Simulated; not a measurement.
A periodic model of amorphous Si24O47H2:

```xyz
73
Lattice="9.9980 -0.2562 0.0671 -0.2562 10.2098 0.0101 0.0671 0.0101 10.6389" Properties=species:S:1:pos:R:3 pbc="T T T"
Si     2.3843     6.4229     1.6019
Si     0.0686     3.4733    10.4612
Si     9.2816     1.1855     8.5747
Si     2.4806     4.3695     8.8747
Si     8.0078     3.5369     6.9745
Si     1.1171     5.1331     6.4046
Si     2.2889     3.9252     3.7648
Si     7.5260     8.0055    10.3624
Si     4.7037     2.4131     4.7723
Si     9.4738     5.8791     0.2768
Si     8.5083     4.0841     2.1970
Si     1.4519     9.4230     2.2696
Si     8.4268     9.9048     1.6906
Si     4.5449    -0.0710     1.1231
Si     4.2240     9.5604     8.6133
Si     5.1090     4.0062     7.4233
Si     1.8161     0.0330     7.6958
Si     6.9228     9.1232     7.6702
Si     6.5497     1.9138     2.3406
Si     2.2974     7.3315     8.0291
Si     2.1352     0.9886     4.6931
Si     6.2923     8.1089     2.3460
Si     7.1957     7.2875     5.0187
Si     8.5643     5.3599     4.9453
O      7.0165     5.6615     5.4914
O      7.0378     3.4259     1.9365
O      6.7373     4.0075     7.8948
O      9.3724     4.5777     9.8953
O      7.9478     1.0588     2.2118
O      3.3230     0.4122     8.1848
O      2.4417     6.0130     9.0102
O      6.0384     2.0241     3.9046
O      0.0435    10.0411     1.6067
O      8.9134     7.1830    10.1760
O      6.4688     7.3619     0.8821
O      8.7847     4.2405     3.8204
O      1.6139     4.0538     7.4879
O      4.5611     9.6973    10.2063
O      6.0966     7.3614     3.8061
O      3.7714     8.0439     8.1386
O      3.8924     3.6853     4.1257
O      9.0129     2.4393     7.5442
O      2.9542    -0.0236     1.4573
O      7.8406     9.5325     0.1860
O      7.0912     8.3934     6.1998
O      4.5979     5.4106     6.7593
O      5.3304     1.3690     1.3822
O      9.3068     4.7940     6.4077
O      1.2983     8.6577     8.1148
O      3.7667     1.0831     4.8068
O      1.4887     4.8016     4.9111
O      0.7929     0.9121     8.5724
O      1.6228     2.4071     4.0131
O      1.6704     3.5196    10.0304
O      1.5657     0.5570     6.1721
O      5.0377     9.1211     2.1768
O      7.7618     8.7779     2.6796
O      8.3575    -0.0127     7.9810
O      1.4123     9.9659     3.7990
O      9.7340     3.2318     1.5113
O      5.5242     9.9426     7.7034
O      8.8061     6.9529     4.6131
O      1.6075     6.6448     6.6885
O      8.5174     5.5852     1.5898
O      1.0116     6.2410     0.5764
O      4.0305     3.8153     8.6629
O      2.1082     4.8463     2.4698
O      1.6166     7.8317     2.3666
O      5.0958     2.7933     6.3198
O      9.1760     1.9185    10.0346
O      6.8617     8.0157     8.8689
H      7.5781     3.1633     5.6264
H      5.0291     5.6111     5.9112
```

The numbers are results of PBE, scalar-relativistic without spin-orbit coupling (plane waves to 420 eV, PAW), not measurements. The usual formal charges leave 4 electrons over, so the level spacing at the Fermi energy parts defect or band states and needn't be the band gap.

It comes from a melt-quench run on a machine-learned potential (CHGNet), relaxed afterwards by DFT. O atoms were pushed apart under 1.9 Å during the dynamics, to hinder bonds among them. The hot cell started wider than the set density and was brought back towards it in steps. It is the lowest in DFT energy of 2 quenches. It is a model cell: composition and starting density were chosen by hand, and all elements were melted together. No dispersion term was used. Its density started from a set value of 2.19 and ended at 2.19 g/cm³. The quench (nominally 800 K/ps over its main leg) was far faster than any real one, so the model tends to hold more defects than a real film. One small periodic cell is one sample of the glass; other quenches scatter about these values. The volume was held where the preparation left it and the shape relaxed, at a PBE pressure of -0.2 GPa (tension). Stress components on the final sampling reach 1.1 GPa. On a 2×2×2 Γ-centred mesh force components of up to 0.21 eV/Å stay, since the relaxation ran on the zone centre alone. Cycles of charging lowered its energy after that relaxation.

Cut-offs for bonds: Si-Si 2.60 Å, Si-O 2.02 Å, Si-H 1.70 Å, O-O 1.58 Å, O-H 1.16 Å, H-H 0.90 Å. Two cations that share two anions don't count as bonded, nor two that share one unless they lie closer than Si-Si 2.38 Å.

**Question.** Give the coordination numbers, mean bond lengths and angles.

**Answer.** 
```json
{
 "Mean coordination of Si by anions": "3.92 (2 with 3, 22 with 4)",
 "Mean coordination of O": "2.02 (46 with 2, 1 with 3)",
 "Mean coordination of H": "1.00 (2 with 1)",
 "Mean Si-O bond": "1.650 Å (spread 0.046 Å, 94 counted)",
 "Bond angle at Si": "mean 109.2°, spread 7.1°",
 "Bond angle at O": "mean 132.9°, spread 16.1°"
}
```

**Question.** Which atoms depart from the most common coordination of their element?

**Answer.** With H counted as a neighbour, Si1 has 3 (O65 1.72 Å, O68 1.78 Å, O67 1.82 Å); O48 has 3 (Si24 1.74 Å, Si6 1.81 Å, Si5 1.89 Å). Si5 is the other Si with only 3 O, but a bond to H brings it to 4.

**Question.** List the pairs of like atoms that count as bonded by the rules above.

**Answer.** There are none by these rules.
